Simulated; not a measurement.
Input:

```
CELL_PARAMETERS angstrom
      4.37439     0.00000     0.00000
      0.00000     6.18632     0.00000
      0.00000     0.00000    25.93598
ATOMIC_POSITIONS crystal
  As 0.75000 0.51311 0.27897
  In 0.25000 0.30447 0.30854
  As 0.25000 0.98128 0.37546
  In 0.75000 0.73098 0.36870
  As 0.75000 0.48592 0.45543
  In 0.25000 0.23425 0.46048
  As 0.25000 0.98592 0.54457
  In 0.75000 0.73425 0.53952
  As 0.75000 0.48128 0.62454
  In 0.25000 0.23098 0.63130
  As 0.25000 0.01311 0.72103
  In 0.75000 0.80447 0.69146
```

No spin polarisation.

All numbers come from PBE (PAW; 420 eV plane waves; no SOC). Settings: 8×6×1 k-points, 0.05 eV Fermi–Dirac smearing. The cell is a slab with vacuum along z.

### Question
What is the computed gap character?

### Answer
Direct at Γ.

### Question
What is the computed valence-band top at Γ (three highest levels, from the VBM)?

### Answer
0.00, -0.19, -0.36 eV.

### Question
Estimate the band gap.

### Answer
0.50 eV.

No phonon test of stability was made. The cell was made from InAs in the zinc blende structure (space group F-43m, No. 216) by this change: a free-standing slab of 6 layers (12 atoms, 2 a layer) is cut normal to [110], with 15 Å of vacuum and the in-plane cell held at bulk.
